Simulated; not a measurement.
# Na interstitial in silicon

Level of theory: PBE, PAW (plane waves to 420 eV). The supercell holds 64 host sites (2×2×2 repeats of the unit cell), with a 2×2×2 shifted k-point sampling for the final energies. Site at the start: void with 4Si nearest. Energies of charged states are corrected for periodic images (point charge plus alignment at distant sites). Dielectric constants: PBE linear response of the host. Host gap at this level: 0.61 eV. A cell of this size leaves errors of a few tenths of an eV. Levels are measured in PBE's own, too narrow, gap. Spin–orbit coupling is left out. Each state is the lowest found from its start.

Formation energies E_f are given with the Fermi level at the valence-band maximum. Chemical conditions: host crystal and elements as references (Δμ(Na) = 0.00 eV; Na taken from its element, since no compound that bounds it was computed at this level; only phases computed here count, gases as isolated molecules at 0 K). Reference phases: Na: bcc Na.

The name describes the start; the neighbours show where the added atom ended.

```csv
charge,moment (μB),point group,largest move off a lattice site (Å),neighbours of the added atom at the end (Å),image correction with alignment (eV),"E_f, host crystal and elements as references (eV)"
+1,not spin-polarised,Td,0.15,"Si 2.51, Si 2.52, Si 2.52, Si 2.52",0.25,1.35
0†,fractional,–,0.15,"Si 2.52, Si 2.52, Si 2.52, Si 2.52",0.00,2.08
```

† Not settled in this cell, so no level is given: charge 0: fractional moment, a level filled in part, carriers not clearly localised, level within 0.1 eV of a band edge or past it.

Point groups are those of the whole cell at tolerances of 0.03 and 0.1 Å ("near" where only the looser one holds); none is given for unsettled states.

No other site or start that was run ended lower by more than 0.1 eV.
